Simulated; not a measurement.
Start of a relaxation of MoSSe on MoSSe on MoSSe (MoSSe trigonal-prismatic (1H); facing S atop Se, which symmetry holds and which is mostly a maximum against sliding):

```xyz
9
Lattice="3.2171 0.0000 0.0000 -1.6086 2.7861 0.0000 0.0000 0.0000 33.9500" Properties=species:S:1:pos:R:3 pbc="T T T"
S      1.6086     0.9287     9.0000
Mo     0.0000     1.8574    10.5300
Se     1.6086     0.9287    12.2500
S      1.6086     0.9287    15.3500
Mo     0.0000     1.8574    16.8800
Se     1.6086     0.9287    18.6000
S      1.6086     0.9287    21.7000
Mo     0.0000     1.8574    23.2300
Se     1.6086     0.9287    24.9500
```

Calculation: PBE+D3(BJ) (plane waves to 420 eV, PAW). Scalar-relativistic, without spin–orbit coupling; the runs are not spin-polarised. Its k-point mesh 12×12×1, Fermi–Dirac width 0.01 eV. A dipole correction is on.

Held fixed: the whole cell; free forces relaxed under 0.012 eV/Å.

Q: What does it relax into, and how much energy is released?

A: The energy falls by 0.173 eV, and the end has space group P3m1, which the start had and the run cannot lower; the largest move of an atom within the cell is 0.471 Å (Se3).

```xyz
9
Lattice="3.2171 0.0000 0.0000 -1.6086 2.7861 0.0000 0.0000 0.0000 33.9500" Properties=species:S:1:pos:R:3 pbc="T T T"
S      1.6086     0.9287     8.5377
Mo     0.0000     1.8574    10.0711
Se     1.6086     0.9287    11.7795
S      1.6086     0.9287    15.3536
Mo     0.0000     1.8574    16.8845
Se     1.6086     0.9287    18.5928
S      1.6086     0.9287    22.1664
Mo     0.0000     1.8574    23.6977
Se     1.6086     0.9287    25.4068
```
